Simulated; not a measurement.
**Convergence study of the plane-wave cutoff for ZnS (P3m1, 4 atoms in the cell)**

```yaml
crystal:
  lattice:
    - [1.90045, -3.29168, 0.00000]
    - [1.90045, 3.29168, 0.00000]
    - [0.00000, 0.00000, 6.22870]
  atoms:
    - { symbol: Zn, position: [0.66667, 0.33333, 0.50803] }
    - { symbol: Zn, position: [0.33333, 0.66667, 0.00000] }
    - { symbol: S, position: [0.66667, 0.33333, 0.87500] }
    - { symbol: S, position: [0.33333, 0.66667, 0.37500] }
```

Method: PBEsol, default PAW files made with PBE (plane waves).

Base settings: basis.ecutwfc = 420 eV; kpoints.mp_grid.grid = 8 8 4; hamiltonian.xc = pbesol; hamiltonian.pseudopotentials = {kind: paw} (the program's default PAW files); scf.occupations.method = fermi_dirac; scf.occupations.width = 0.02 eV.

The second cell is the first with its lattice scaled by 0.98.

The mesh stays at the base's, so the ladder's end is converged at best in this setting alone.

The first pressure column holds the program's estimate of the finite-basis (Pulay) stress, which hides part of the cutoff error; the other is without it.

Only quantities that move along the ladder and can be compared are tabulated.

The count of work is k-points × plane waves × bands × iterations; it is no time. 

The starting cell has typed, rounded lattice constants, without a prior relaxation at this level. Its lattice was rescaled by up to half a per cent. One atom was moved a little off its site on purpose.

Steps (basis.ecutwfc): 145 eV; 170 eV; 190 eV; 210 eV; 230 eV; 250 eV; 295 eV; 335 eV; 380 eV; 420 eV; 460 eV; 505 eV; 565 eV; 630 eV; 735 eV; 840 eV; 1010 eV.

Q: What is the coarsest basis.ecutwfc that holds the forces within 0.005 eV/Å of the last step, with all finer ones?

A: 335 eV, at 0.19 of the last step's count of work; the step before is off by 0.008 eV/Å.

Q: What is the coarsest basis.ecutwfc that holds the free energy within 1 meV/atom of the last step, with all finer ones?

A: 460 eV, at 0.31 of the last step's count of work; the step before is off by 1.5 meV/atom.

Q: What is the coarsest basis.ecutwfc that holds the pressure without the Pulay estimate within 0.5 GPa of the last step, with all finer ones?

A: 380 eV, at 0.23 of the last step's count of work; the step before is off by 0.92 GPa.

| basis.ecutwfc | free energy less the last step's (meV/atom) | energy of the compressed cell less the first (meV/atom) | pressure (GPa) | pressure without the Pulay estimate (GPa) | largest difference of a force vector from the last step's (eV/Å) | count of work / last |
|---|---|---|---|---|---|---|
| 145 eV | 18404.87 | 60.68 | -10.03 | -461.32 | 0.348 | 0.062 |
| 170 eV | 8560.32 | 5.35 | 2.57 | -244.70 | 0.033 | 0.067 |
| 190 eV | 4600.16 | 24.55 | -1.08 | -149.98 | 0.100 | 0.093 |
| 210 eV | 2445.18 | 6.68 | -1.08 | -92.48 | 0.042 | 0.11 |
| 230 eV | 1249.91 | 10.95 | -0.22 | -55.74 | 0.027 | 0.11 |
| 250 eV | 599.86 | 11.18 | -0.12 | -31.90 | 0.018 | 0.12 |
| 295 eV | 84.89 | 13.77 | -0.62 | -7.09 | 0.008 | 0.16 |
| 335 eV | 13.18 | 11.09 | -0.88 | -1.91 | 0.002 | 0.19 |
| 380 eV | 3.14 | 10.58 | -0.95 | -1.10 | 0.000 | 0.23 |
| 420 eV | 1.49 | 10.35 | -0.99 | -1.05 | 0.000 | 0.27 |
| 460 eV | 0.69 | 10.29 | -0.99 | -1.03 | 0.000 | 0.31 |
| 505 eV | 0.30 | 10.28 | -1.00 | -1.01 | 0.000 | 0.35 |
| 565 eV | 0.14 | 10.28 | -1.00 | -1.00 | 0.000 | 0.42 |
| 630 eV | 0.08 | 10.27 | -1.00 | -1.00 | 0.000 | 0.49 |
| 735 eV | 0.04 | 10.27 | -1.00 | -1.00 | 0.000 | 0.63 |
| 840 eV | 0.02 | 10.27 | -1.00 | -1.00 | 0.000 | 0.76 |
| 1010 eV | 0.00 | 10.27 | -1.00 | -1.00 | 0.000 | 1.0 |

The energy difference between the two cells stays within 1 meV/atom of the last step's from 335 eV on, the total only from 460 eV on: much of the error is common to both cells and cancels.

At the lowest cutoff the pressure without the Pulay estimate lies 460 GPa under the last step's, the usual sign of Pulay stress in an incomplete plane-wave basis.

Keys are those of the program.
